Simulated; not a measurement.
A 49-atom cell of S interstitial in hcp Ti, charge 0, off equilibrium (a step of a relaxation). All values below come from PBE, PAW (plane waves to 420 eV). 4×4×4 shifted k-points, no spin polarisation. The relaxation began from host sites. No random moves were made, so the site's symmetry is held. Other starts of this defect can end lower.

```
49
Lattice="8.816 0.000 0.000 0.000 10.180 0.000 0.000 0.000 9.303" Properties=species:S:1:pos:R:3 pbc="T T T"
Ti    -0.164     1.792     1.208
Ti    -0.002     3.396     3.494
Ti     1.469     0.848     3.518
Ti     1.469     4.253     1.165
Ti    -0.002     1.697     5.806
Ti    -0.005     3.397     8.134
Ti     1.469     0.849     7.968
Ti     1.469     4.240     5.815
Ti    -0.001     6.780     1.164
Ti    -0.003     8.479     3.493
Ti     1.469     5.937     3.490
Ti     1.469     9.142     1.208
Ti    -0.001     6.786     5.815
Ti    -0.002     8.477     8.134
Ti     1.469     5.940     8.142
Ti     1.469     9.330     5.806
Ti     3.103     1.792     1.208
Ti     2.940     3.396     3.494
Ti     4.411     0.848     3.493
Ti     4.412     4.246     1.164
Ti     2.940     1.697     5.806
Ti     2.943     3.397     8.134
Ti     4.413     0.851     8.135
Ti     4.408     4.242     5.815
Ti     2.940     6.780     1.164
Ti     2.941     8.479     3.493
Ti     4.408     5.939     3.488
Ti     4.418     9.326     1.165
Ti     2.939     6.786     5.815
Ti     2.941     8.477     8.134
Ti     4.409     5.938     8.139
Ti     4.406     9.332     5.815
Ti     5.877     1.701     1.165
Ti     5.877     3.395     3.491
Ti     7.343     0.848     3.493
Ti     7.342     4.246     1.164
Ti     5.877     1.696     5.815
Ti     5.877     3.393     8.140
Ti     7.341     0.851     8.135
Ti     7.346     4.242     5.815
Ti     5.877     6.786     1.163
Ti     5.877     8.483     3.490
Ti     7.346     5.939     3.488
Ti     7.337     9.326     1.165
Ti     5.877     6.785     5.815
Ti     5.877     8.482     8.143
Ti     7.346     5.938     8.139
Ti     7.348     9.332     5.815
S      1.469     0.848     0.633
```

Q: Which atoms (counted from 1) feel the largest forces, and how much energy is released by the end of this relaxation?

A: 
```tsv
atom	Fx	Fy	Fz	size (eV/Å)
Ti12	0.00	-5.54	1.17	5.66
Ti1	-4.77	2.74	1.15	5.62
Ti17	4.77	2.74	1.15	5.62
Ti7	0.00	0.02	-5.18	5.18
S49	0.00	0.02	1.50	1.50
```
Relaxation lowers the energy by 4.14 eV.
